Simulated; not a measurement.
**(CsPbBr3)2/(CsSnBr3)7 cubic perovskite (001) superlattice on CsPbBr3 (CsPbBr3 and CsSnBr3 held in this type, which need not be the stable form; untilted and non-polar, as the cell's symmetry holds it, where a distortion can lie lower)**

A (001) superlattice of 2 unit cells of CsPbBr3 and 7 of CsSnBr3 (both in the cubic perovskite type), in-plane lattice that of CsPbBr3; the cell holds Cs9Br27Pb2Sn7 (CsPbBr3 and CsSnBr3 held in this type, which need not be the stable form; untilted and non-polar, as the cell's symmetry holds it, where a distortion can lie lower).

Calculation: PBE (plane waves to 420 eV, PAW). Spin–orbit coupling is left out; with elements this heavy it can move edges by tenths of an eV. Its k-point mesh 5×5×1, Fermi–Dirac width 0.01 eV.

| Item | Value |
|---|---|
| period | 53.01 Å |
| in-plane lattice vector | 6.000 Å |
| strain of bulk CsSnBr3 held on this lattice, in plane and along the normal | +1.87 %, then -0.51 % |
| PBE gap of the superlattice over the mesh and listed points off it | 0.89 eV |

```xyz
45
Lattice="6.0000 0.0000 0.0000 0.0000 6.0000 0.0000 0.0000 0.0000 53.0078" Properties=species:S:1:pos:R:3 pbc="T T T"
Cs     0.0000     0.0000     0.0198
Br     3.0000     3.0000     0.0276
Pb     3.0000     3.0000     3.0357
Br     3.0000     0.0000     3.0327
Br     0.0000     3.0000     3.0327
Cs     0.0000     0.0000     6.0361
Br     3.0000     3.0000     6.0361
Pb     3.0000     3.0000     9.0365
Br     3.0000     0.0000     9.0395
Br     0.0000     3.0000     9.0395
Cs     0.0000     0.0000    12.0523
Br     3.0000     3.0000    12.0446
Sn     3.0000     3.0000    14.9668
Br     3.0000     0.0000    14.9686
Br     0.0000     3.0000    14.9686
Cs     0.0000     0.0000    17.8993
Br     3.0000     3.0000    17.8977
Sn     3.0000     3.0000    20.8259
Br     3.0000     0.0000    20.8271
Br     0.0000     3.0000    20.8271
Cs     0.0000     0.0000    23.7555
Br     3.0000     3.0000    23.7545
Sn     3.0000     3.0000    26.6831
Br     3.0000     0.0000    26.6837
Br     0.0000     3.0000    26.6837
Cs     0.0000     0.0000    29.6119
Br     3.0000     3.0000    29.6115
Sn     3.0000     3.0000    32.5400
Br     3.0000     0.0000    32.5400
Br     0.0000     3.0000    32.5400
Cs     0.0000     0.0000    35.4681
Br     3.0000     3.0000    35.4685
Sn     3.0000     3.0000    38.3969
Br     3.0000     0.0000    38.3962
Br     0.0000     3.0000    38.3962
Cs     0.0000     0.0000    41.3245
Br     3.0000     3.0000    41.3255
Sn     3.0000     3.0000    44.2541
Br     3.0000     0.0000    44.2528
Br     0.0000     3.0000    44.2528
Cs     0.0000     0.0000    47.1806
Br     3.0000     3.0000    47.1823
Sn     3.0000     3.0000    50.1131
Br     3.0000     0.0000    50.1114
Br     0.0000     3.0000    50.1114
```
